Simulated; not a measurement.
The reference is SiO2 (space group P4_2/nmc, No. 137; a = 2.8211 Å, c = 8.6033 Å). Axes: x, y, z lie along a, b, c of the conventional cell.

Perturbation: uniaxial strain ε_zz = +1.57 %, all other strain components held at zero; the atoms relax in the strained cell.

Levels (PAW): PBEsol (420 eV, without spin-orbit coupling); HSE06 (420 eV, no spin-orbit coupling).

The geometry is relaxed with PBEsol.

| Quantity | Result |
|---|---|
| PBEsol band gap | 5.04 eV |

With HSE06 at the same geometry, the band gap increases by 2.00 eV, from 5.04 eV to 7.04 eV.

Some levels are single points on a geometry relaxed with another level. HSE06 was sampled on its mesh, a few special points and the semilocal edge points, so its gap is an upper bound. Relaxations keep the symmetry of their start, so a distortion to a lower symmetry or another phase is not found. This SiO2 is a hypothetical layered phase: separate sheets stacked along z, in which each Si has four O neighbours at 1.65 Å. The strain mainly widens the space between the sheets.
